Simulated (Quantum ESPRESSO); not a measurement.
Input and output of a self-consistent single point for HRh (Fm-3m, 2 atoms in the cell) (Quantum ESPRESSO).

Level of theory: LDA (PZ), GBRV 1.5 ultrasoft (LDA) pseudopotentials (plane waves; Quantum ESPRESSO 7.5).

```
CELL_PARAMETERS angstrom
      0.00000     2.02254     2.02254
      2.02254     0.00000     2.02254
      2.02254     2.02254     0.00000
ATOMIC_POSITIONS crystal
  H  0.50000 0.50000 0.50000
  Rh 0.00000 0.00000 0.00000
```
Moments meant for the start (each program seeds them in its own way; μB, in the order of the atoms H Rh): 0.0 1.0.

Reference input (self-consistent single point, DFT, LDA (PZ), plane waves, GBRV 1.5 ultrasoft (LDA) pseudopotentials): ecutwfc = 40 Ry; ecutrho = 320 Ry; occupations = smearing; smearing = gauss; degauss = 0.0073499 Ry; nspin = 2; potentials = {H: h_lda_v1.4.uspp.F.UPF, Rh: rh_lda_v1.4.uspp.F.UPF}; K_POINTS = automatic 12 12 12 0 0 0; conv_thr = 1e-10 Ry; mixing_beta = 0.4. This run's input differs from it in these lines:

```diff
@@ -14,5 +14,3 @@
     ecutrho = 320,
-    occupations = 'smearing',
-    smearing = 'gauss',
-    degauss = 0.0073499,
+    occupations = 'tetrahedra_opt',
     nspin = 2,
@@ -35,3 +33,3 @@
 K_POINTS automatic
-12 12 12  0 0 0
+21 21 21  0 0 0
```

Log, with long lists cut:

```
     Self-consistent Calculation

     iteration #  1     ecut=    40.00 Ry     beta= 0.40

     negative rho (up, down):  2.779E-02 2.662E-02

     total energy              =    -172.35111034 Ry
     estimated scf accuracy    <       0.59091469 Ry

     total magnetization       =     0.56 Bohr mag/cell
     absolute magnetization    =     0.58 Bohr mag/cell

     iteration #  2     ecut=    40.00 Ry     beta= 0.40

     negative rho (up, down):  2.703E-02 2.721E-02

     total energy              =    -172.49049175 Ry
     estimated scf accuracy    <       0.00840495 Ry

     total magnetization       =     0.58 Bohr mag/cell
   [... lines left out ...]

     iteration # 12     ecut=    40.00 Ry     beta= 0.40

     negative rho (up, down):  2.683E-02 2.716E-02

     total energy              =    -172.49312587 Ry
     estimated scf accuracy    <          1.6E-09 Ry

     total magnetization       =     0.07 Bohr mag/cell
     absolute magnetization    =     0.08 Bohr mag/cell

     iteration # 13     ecut=    40.00 Ry     beta= 0.40

     negative rho (up, down):  2.683E-02 2.716E-02

     Magnetic moment per site  (integrated on atomic sphere of radius R)
     atom   1 (R=0.292)  charge=  1.2893  magn= -0.0005
     atom   2 (R=0.292)  charge= 10.8764  magn=  0.0608
     End of self-consistent calculation

     Number of k-points >= 100: set verbosity='high' to print the bands.

     the Fermi energy is    18.2149 ev

!    total energy              =    -172.49312593 Ry
     estimated scf accuracy    <          2.2E-11 Ry

     total magnetization       =     0.07 Bohr mag/cell
     absolute magnetization    =     0.08 Bohr mag/cell

     convergence has been achieved in  13 iterations

     negative rho (up, down):  2.683E-02 2.716E-02

     Forces acting on atoms (cartesian axes, Ry/au):

     atom    1 type  1   force =     0.00000000    0.00000000    0.00000000
     atom    2 type  2   force =     0.00000000   -0.00000000    0.00000000

     Total force =     0.000000     Total SCF correction =     0.000000

     negative rho (up, down):  2.683E-02 2.716E-02
          total   stress  (Ry/bohr**3)                   (kbar)     P=     -158.77
  -0.00107930   0.00000000   0.00000000         -158.77        0.00        0.00
   0.00000000  -0.00107930   0.00000000            0.00     -158.77        0.00
   0.00000000   0.00000000  -0.00107930            0.00        0.00     -158.77

   JOB DONE.
```

The run converged in 13 iterations. Against the reference run the free energy rises by 3.3 meV/atom, the pressure goes from -15.76 to -15.88 GPa and the size of the net moment goes from 0.00 to 0.04 μB/atom. Most of the energy rise is no gain from the denser mesh: the reference's free energy holds the smearing term −TS, which the tetrahedron method lacks.

The starting cell comes from a database of computed structures (which also holds hypothetical and non-ambient phases and stackings), without a prior relaxation at this level. Its lattice was rescaled by up to half a per cent. The moments shrank to a small part of their start. Such a weak moment in a metal is sensitive to the occupations and the k-mesh, which were changed together here, and the state need not be the lowest. With a pressure of about -16 GPa the cell is away from its equilibrium volume at this level.

Cost on one core of a shared machine: roughly 3 min.
